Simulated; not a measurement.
```xyz
24
Lattice="-0.0006 -5.3161 -3.3221 -0.0006 5.3161 -3.3221 6.1390 0.0000 -3.3209" Properties=species:S:1:pos:R:3 pbc="T T T"
Zr     1.5343    -2.6581    -3.3218
Ti    -0.0170     0.0000    -3.3221
Ti    -0.0164     0.0000     0.0000
Ti     4.6035    -2.6581    -6.6433
Ti     3.0850     0.0000    -6.6435
Ti     3.0856     0.0000    -3.3215
Zr     1.5343     2.6581    -3.3218
Ti     4.6035     2.6581    -6.6433
B      1.5346    -0.8609    -1.6608
B      6.1073     1.7550    -4.9818
B      6.1067     1.7550    -8.3039
B      4.6038    -0.8791    -4.9823
B      3.1003     1.7550    -4.9827
B      3.1003    -3.5611    -4.9827
B      1.5340    -0.8609    -4.9828
B      4.6032    -0.8791    -8.3043
B      3.1003     3.5611    -4.9827
B      1.5346     0.8609    -1.6608
B      1.5340     0.8609    -4.9828
B     -0.0317    -1.7550    -1.6609
B      4.6038     0.8791    -4.9823
B      4.6032     0.8791    -8.3043
B      3.1003    -1.7550    -4.9827
B     -0.0323    -1.7550    -4.9830
```

The mixing enthalpy is taken against the end members in the AlB2 type type (which need not be the stable form of TiB2 and ZrB2), relaxed in the same cell and mesh.

Computed with PBE (plane waves to 420 eV, PAW). Spin–orbit coupling is left out; the runs are not spin-polarised. Its k-point mesh 6×6×5, Fermi–Dirac width 0.05 eV.

### Question
Give the composition and order of this alloy cell, and its volume, bond lengths and mixing enthalpy.

### Answer
A 24-atom cell of (Ti,Zr)B2 started in the AlB2 type structure, site fractions Ti 0.750, Zr 0.250, short-range order 0.00 when the in-plane and c-axis metal neighbours are counted as one shell (a negative value favours unlike neighbours). This zero doesn't mean a random arrangement: Zr stacks in columns along c and has only Ti as metal neighbours in the plane, and the two cancel. The cell has space group Pmmm at the end, an ordered arrangement that its symmetry holds.
The volume per atom comes out as 9.04 Å³ and the B–Ti bonds is 2.421 Å on average, from 2.415 to 2.434 (72). The B–Zr bonds is 2.453 Å on average, from 2.447 to 2.455 (24). The mixing enthalpy per site of the mixed sublattice is 93 meV and the departure of the mean lattice parameter from Vegard's line is +0.3 %.
